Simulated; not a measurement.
**Band gap (eV)**

Cell A: HfO2 (P2₁/c), 12 atoms in the cell, k-point mesh 8×8×8 on the run's own vectors. Conventional cell: a = 5.1619 Å, b = 5.2122 Å, c = 5.3529 Å, α = γ = 90.00°, β = 99.66°.

Cell B: ZrO2 (P2₁/c), 12 atoms in the cell, k-point mesh 8×8×6 on the run's own vectors. Conventional cell: a = 5.1893 Å, b = 5.2417 Å, c = 5.3791 Å, α = 90.00°, β = 99.67°, γ = 90.00°.

Plane-wave PAW calculations with the program, its PAW set soft_1, cutoff 420 eV, 500 eV for r2SCAN. The structures are at rest with PBE; other levels are single points on them. HSE06 runs on coarser k-point meshes, which give the PBE gaps of the finer ones within 0.03 eV. Neutral cells; Fermi-Dirac smearing of at most 0.05 eV in the solids, energies taken to zero width. The lattices are those relaxed with PBE, so at other levels the solids can be strained, which adds to the spread. No structure search was made; lower ones may exist. The runs are scalar-relativistic, without spin-orbit coupling. A dispersion term ran beside these levels; it doesn't touch the electrons. Gaps are highest filled to lowest empty Kohn-Sham level on the run's k-point mesh, states of defects and surfaces included; edges off the mesh make the true gap smaller, and under 0.08 eV counts as none; a gap is called direct where the least direct separation is within 0.02 eV of it.

```csv
cell,PBE,r2SCAN,HSE06
A,4.04 (indirect),4.54 (indirect),5.63
B,3.66 (indirect),4.14 (indirect),(withheld)
```

Question: Fill in the missing entries.

Answer: 
- B, HSE06: 5.20
